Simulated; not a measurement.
Data:

```yaml
crystal:
  lattice:
    - [0.00000, 2.72478, 2.68391]
    - [2.72478, 0.00000, 2.68391]
    - [2.72478, 2.72478, 0.00000]
  atoms:
    - { symbol: Mg, position: [0.00000, 0.00000, 0.00000] }
    - { symbol: Se, position: [0.50000, 0.50000, 0.50000] }
```

No spin polarisation.

The values are results of DFT with PBEsol, PAW potentials and a 420 eV plane-wave cutoff, no spin-orbit coupling, not measurements. Settings: 10×10×10 k-points, 0.05 eV Fermi–Dirac smearing.

Q: Predict the valence-band top at Γ (three highest levels, from the VBM).

A: 0.00, 0.00, -0.08 eV.

Q: What electron mass does the calculation give?

A: 0.47 mₑ along k, 0.24 mₑ across (at X).

Q: Estimate the stress (xx, yy, zz, yz, xz, xy; compression positive).

A: (0.53, 0.53, 2.08, 0.00, 0.00, 0.00) GPa.

Q: What is the computed gap character?

A: Indirect, Γ → M.

The cells carry an imposed strain or load. Masses are band curvatures over ±0.01 Å⁻¹ around the edge. Along k means along the line from Γ to the band edge. No phonon test of stability was made. The cell was made from MgSe in the rock salt structure (space group Fm-3m, No. 225) by this change: uniaxial strain ε_zz = −1.50 %.
